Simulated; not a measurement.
## PBE against PBEsol: GeF4, pressure 1.5 GPa

Start from GeF$_{4}$ (space group I-43m, No. 217; a = 5.842 Å).

(Cell as relaxed with PBE.)

Levels (PAW, earlier PAW set): PBE (420 eV, spin-orbit coupling left out); PBEsol (420 eV, scalar-relativistic without spin-orbit coupling).

Each level relaxes its own structure.

```
base                      PBE    PBEsol
-------------------  --------  --------
volume per atom      19.94 Å³  17.83 Å³
lattice parameter a   5.842 Å   5.629 Å
band gap              5.70 eV   5.68 eV
```

Perturbation: cell and atoms relaxed at a pressure of 1.5 GPa.

| quantity | PBE | PBEsol |
|---|---|---|
| electron mass | 0.78 mₑ (at Γ) | [?] |
| smallest direct gap | 5.73 eV | [?] |
| lattice parameter a | 5.438 Å | [?] |
| band gap | 5.35 eV | [?] |

**Question.** Predict the PBEsol column.

**Answer.** 
- electron mass, PBEsol: 0.73 mₑ (at Γ)
- smallest direct gap, PBEsol: 5.71 eV
- lattice parameter a, PBEsol: 5.293 Å
- band gap, PBEsol: 5.32 eV

PBE's smallest direct gap lies 0.02 eV above PBEsol's; PBE's lattice parameter a lies 0.1458 Å above PBEsol's (2.8 %); PBE's band gap lies 0.035 eV above PBEsol's. Neither level is exact; PBEsol is the comparison here, not a measurement.

Load acts through the strain it causes; cell and atoms are relaxed under it. Effective masses come from finite differences of ±0.01 Å⁻¹. No phonon test of stability was made.
